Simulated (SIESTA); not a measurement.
Worked example: relaxation of the atoms of Zr₂Al₃Zn (R-3m, lowered to R3m at the start by moving one atom; 6 atoms in the cell) in SIESTA.

Level of theory: LDA PW92, numerical atomic orbitals DZP, PseudoDojo LDA standard norm-conserving potentials (rewritten from UPF to PSML) run with SIESTA.

The change in words: one atom moved by 0.15 angstrom; MD.TypeOfRun: default → CG; MD.Steps: default → 40; MD.MaxForceTol: default → 0.01 eV/Ang. Reference geometry:
```
CELL_PARAMETERS angstrom
      2.63996     1.52418     4.22622
     -2.63996     1.52418     4.22622
      0.00000    -3.04836     4.22622
ATOMIC_POSITIONS crystal
  Zr 0.62451 0.62451 0.62451
  Zr 0.37549 0.37549 0.37549
  Al 0.00000 0.50000 0.00000
  Al 0.00000 0.00000 0.50000
  Al 0.50000 0.00000 0.00000
  Zn 0.00000 0.00000 0.00000
```

Reference input (self-consistent single point, DFT, LDA PW92, numerical atomic orbitals DZP, PseudoDojo LDA standard norm-conserving potentials (rewritten from UPF to PSML)): XC.functional = LDA; XC.authors = PW92; potentials = PseudoDojo LDA standard; PAO.BasisSize = DZP; PAO.EnergyShift = 0.01 Ry; MeshCutoff = 350 Ry; kgrid.MonkhorstPack = 4 4 4; OccupationFunction = MP; OccupationMPOrder = 0; ElectronicTemperature = 0.1 eV; MaxSCFIterations = 150; SCF.Mixer.Method = Broyden. This run's input differs from it in these lines:

```diff
@@ -19,3 +19,3 @@
 %block AtomicCoordinatesAndAtomicSpecies
-    -0.000000000    0.000000000    7.917987993  1
+     0.000000000    0.000000000    8.067989219  1
     -0.000000000   -0.000000000    4.760672007  1
@@ -47,2 +47,5 @@
 Diag.ParallelOverK           true
+MD.TypeOfRun                 CG
+MD.Steps                     40
+MD.MaxForceTol               0.01 eV/Ang
 WriteForces                  true
```

The program printed (abridged):

```
        iscf     Eharris(eV)        E_KS(eV)     FreeEng(eV)     dDmax    Ef(eV) dHmax(eV)
   scf:    1    -7368.562946    -8224.824111    -8224.863268  1.587272 -2.769359146.294713
   scf:    2    -8653.561573    -8632.509401    -8632.524431  1.046320 -4.132271  7.345210
   scf:    3    -8636.045584    -8634.419185    -8634.437294  0.046018 -4.344590  5.138184
   scf:    4    -8636.293062    -8635.958310    -8635.989682  0.096491 -4.815987  0.987006
   scf:    5    -8636.035575    -8636.022839    -8636.052598  0.050639 -4.785671  0.917551
   [... 8 lines left out ...]
   scf:   14    -8636.054977    -8636.054979    -8636.085832  0.000020 -4.869299  0.001112
   scf:   15    -8636.054978    -8636.054978    -8636.085832  0.000014 -4.869326  0.000890
   scf:   16    -8636.054978    -8636.054978    -8636.085832  0.000011 -4.869347  0.000728
   scf:   17    -8636.054977    -8636.054978    -8636.085832  0.000009 -4.869366  0.000591
SCF Convergence by DM+H criterion
max |DM_out - DM_in|         :     0.0000092302
max |H_out - H_in|      (eV) :     0.0005905905
SCF cycle converged after 17 iterations

Using DM_out to compute the final energy and forces

siesta: E_KS(eV) =            -8636.0550

siesta: E_KS - E_eggbox =     -8636.0550

siesta: Atomic forces (eV/Ang):
     1    0.000000    0.000000   -1.085783
     2   -0.000000    0.000000    0.248527
     3    0.043351   -0.025029    0.255452
     4   -0.000000    0.050058    0.255452
     5   -0.043351   -0.025029    0.255452
     6    0.000000   -0.000000    0.071943
   Tot    0.000000    0.000000    0.001044
   Max    1.085783
   Res    0.283740    sqrt( Sum f_i^2 / 3N )
   Max    1.085783    constrained

   [... lines left out ...]
outcell: Cell volume (Ang**3)        :    102.0322
        iscf     Eharris(eV)        E_KS(eV)     FreeEng(eV)     dDmax    Ef(eV) dHmax(eV)
siesta: FreeEng =     -8636.180264
siesta: Cell volume =        102.032159 Ang**3
siesta:         -43.31117972        -43.30980685  kBar
   [... lines left out ...]
              0.473   1.839   1.848   1.849   1.848   1.839   0.109   0.098

              0.090   0.098   0.109

mulliken: Qtot =       53.000

Mulliken Atomic Populations:
Atom #   charge [q] valence [e]  Species
     1     0.271868   11.728132  Zr
     2     0.271596   11.728404  Zr
     3    -0.310363    3.310363  Al
     4    -0.310363    3.310363  Al
     5    -0.310363    3.310363  Al
     6     0.387625   19.612375  Zn
 Total     0.000000
```

The run converged. 

Summary of the result:
* **Free energy E − TS**: -8636.1803 eV
* **Fermi level (on the code's own zero)**: -4.89 eV
* **Pressure**: -4.33 GPa
* **Largest force (vector length)**: 0.005 eV/Å
* **Relaxation steps**: 8

The starting cell comes from a database of computed structures (which also holds hypothetical and non-ambient phases and stackings), without a prior relaxation at this level. Its lattice was rescaled by up to half a per cent. For this run, on top of that: one atom moved by 0.15 angstrom. Values carry the incompleteness of an atom-centred basis.

Cost on one core of a shared machine: roughly 4 min.
